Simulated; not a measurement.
# As, stacking variants

Start from As in the A7 type structure (space group R-3m, No. 166; a = 3.7835 Å, c = 10.1093 Å (hexagonal axes)).

Each stacking is fully relaxed; shifts [u, v] are in units of the layer's in-plane vectors (at 120° in hexagonal layers), while a₁, a₂ are such vectors taken at 60°. The sense of the shift matters: in (c) it is opposite to that of A7 itself, so that the atoms facing each other across every interlayer gap start directly atop one another; in (b) they do so across every second gap.

Level of theory: PBE-D3(BJ) (PAW; 420 eV plane waves; scalar-relativistic without spin-orbit coupling).

Candidates:
(a) one layer a cell, next layer shifted by [0, 0], start P-3m1
(b) two layers a cell, second shifted by (a₁+a₂)/3, start P-3m1
(c) one layer a cell, next layer shifted by (a₁+a₂)/3, start R-3m

For the base:

| Item | Result |
|---|---|
| Volume per atom | 20.89 Å³ |

Task: Order them by volume per atom, highest first.

Result: (c) one layer a cell, next layer shifted by (a₁+a₂)/3, start R-3m (28.38 Å³), (b) two layers a cell, second shifted by (a₁+a₂)/3, start P-3m1 (24.38 Å³), (a) one layer a cell, next layer shifted by [0, 0], start P-3m1 (23.26 Å³)

Relaxations can't break the symmetry they start with, and stability was not tested.
